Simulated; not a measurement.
# Worked sum: energy of the reaction between neutral defects in KCl (rock salt, Fm-3m)

Consider the energy of the reaction between neutral defects in KCl (rock salt, Fm-3m). Reaction: cell B → cell A + 1/2 Cl2 (gas). Negative: the products are lower in energy.

A: a supercell of 64 sites of KCl (rock salt, Fm-3m) with three empty Cl sites amid 6 K; the closest two of these centres are 4.5 Å apart, the farthest 4.5 Å; an odd number of electrons; spin state with PBE: net moment 1.0 μB a cell.

B: a supercell of 64 sites of KCl (rock salt, Fm-3m) with two empty Cl sites amid 6 K; the closest two of these centres are 4.5 Å apart; spin state with PBE: net moment 0.0 μB a cell, with local moments that cancel (a broken-symmetry singlet, not a closed shell).

Setting: static, neutral cells (PAW) whose structures rest at the PBE level. The program runs with its default PAW set. Other levels take these structures. The lattices are those relaxed with PBE, so at other levels the solids can be strained, which adds to the spread. Larger cells are relaxed from a start prepared with the learned potential CHGNet, on a coarser mesh till forces fall under 0.03 eV/Å, which some starts already meet. A dispersion term (D3(BJ), or D4 for r2SCAN) was computed beside these levels and is taken off wherever the name lacks it. Space groups of crystals are read within 0.01 Å. Spin states are those reached from the starting moments, not proven ground states. Cell A has symmetry Cm within 0.02 Å and got no random move, so less symmetric positions, which may lie lower, weren't tried.

Total energies of the cells in eV, at zero smearing width. They compare only within one column; the weights balance every element.

```
cell           atoms  weight           PBE    PBE+D3(BJ)
-------------  -----  ------  ------------  ------------
A: KCl:3 V_Cl     61      +1  -80627.73315  -80638.78216
B: KCl:2 V_Cl     62      −1  -81711.54763  -81722.87502
Cl2 (gas)          2    +1/2   -2158.88836   -2158.91685
```

PBE: (-80627.73315) − (-81711.54763) + 1/2 × (-2158.88836) = 4.370 eV.

PBE+D3(BJ): (-80638.78216) − (-81722.87502) + 1/2 × (-2158.91685) = 4.634 eV.

What follows from the PBE value: Per mole of the reaction as written, 4.370 eV × 96.485 = 421.6 kJ.
